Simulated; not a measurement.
SiH3 on monolayer 1H MoS2, one in a 3x3 cell, energies for each (79.0 Å²). Energies are against SiH4(g) − ½ H2(g), without zero-point or thermal terms; each row is named by its start.

Host crystal: monolayer 1H MoS2, with a band gap (PBE, scalar-relativistic without spin-orbit coupling).

Calculation: PBE (plane waves to 420 eV, PAW).

Slab: 31 atoms; k 2x2x1, smearing 0.01 eV, dipole-corrected; 1 atoms held, the rest relaxed; each run with such symmetry as its start has; spin-polarised, no spin-orbit, no U, no dispersion correction.

A negative adsorption energy means that the adsorbate is more stable on the surface than in its reference. Starts that drift may end in the same place. Heights count from the host atoms within 0.3 Å of the top one. Moments of ungapped slabs depend on the mesh, and so do their energies: with SiH3 on top of S the slab is ungapped, with an electron in the conduction band, which 2x2x1 k-points sample coarsely. In the hollow, the fractional moment of 0.5 μB is a sign of partly filled levels too, so that moment and energy also hang on the mesh. The three values of 1.36 eV therefore don't settle which site is the most stable.

```json
[
 {"starting site": "top S", "E_ads (eV)": "1.36", "height (Å)": "2.15", "nearest host atom (Å)": "S 2.21", "bonded to": "S", "change of the vacuum step (eV)": "-1.00", "lateral drift (Å)": "0.0", "moment (μB)": "0.0"},
 {"starting site": "over Mo at depth 1.6 Å (the adsorbate is not bonded to the surface)", "E_ads (eV)": "1.53", "height (Å)": "2.54", "nearest host atom (Å)": "S 3.06", "bonded to": "none within bonding distance", "change of the vacuum step (eV)": "-0.14", "lateral drift (Å)": "0.1", "moment (μB)": "1.0"},
 {"starting site": "hollow S-S-S", "E_ads (eV)": "1.36", "height (Å)": "2.10", "nearest host atom (Å)": "S 2.74", "bonded to": "none within bonding distance", "change of the vacuum step (eV)": "-0.14", "lateral drift (Å)": "0.0", "moment (μB)": "0.5"},
 {"starting site": "bridge S-S (span 3.2 Å)", "E_ads (eV)": "1.36", "height (Å)": "2.22", "nearest host atom (Å)": "S 2.36", "bonded to": "S", "change of the vacuum step (eV)": "-0.37", "lateral drift (Å)": "0.8", "moment (μB)": "1.0"}
]
```
